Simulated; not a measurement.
Bond-angle distributions (per cent of the angles at each element, bins of 10°) of a relaxed model of amorphous silicon nitride (Si45N60) at 2.94 g/cm³. Method: PBE, scalar-relativistic without spin-orbit coupling (plane waves to 420 eV, PAW).

It comes from a melt-quench run on a machine-learned potential (CHGNet), relaxed afterwards by DFT. N atoms were pushed apart under 1.9 Å during the dynamics, to hinder bonds among them. The hot cell started wider than the set density and was brought back towards it in steps. It is the lowest in DFT energy of 2 quenches. It is a model cell: composition and starting density were chosen by hand, and all elements were melted together. No dispersion term was used. Its density started from a set value of 2.94 and ended at 2.94 g/cm³. The quench (nominally 600 K/ps over its main leg) was far faster than any real one, so the model tends to hold more defects than a real film. Values belong to this one cell and scatter from quench to quench. The volume was held where the preparation left it and the shape relaxed, at a PBE pressure of -2.5 GPa (tension). Stress components on the final sampling reach 2.5 GPa.

Cut-offs for bonds: Si-Si 2.60 Å, Si-N 2.22 Å, N-N 1.70 Å. Two cations that share two anions don't count as bonded, nor two that share one unless they lie closer than Si-Si 2.38 Å.

```tsv
angle (°)	at Si	at N
50-60	0	0
60-70	0	0
70-80	1	1
80-90	12	10
90-100	18	11
100-110	23	14
110-120	24	21
120-130	13	25
130-140	4	13
140-150	1	6
150-160	0	1
160-170	1	0
170-180	1	0
```

They go with these counts of neighbours within the cut-offs, cation contacts included: Si mean 4.1, most often 4; N mean 3.1, most often 3.
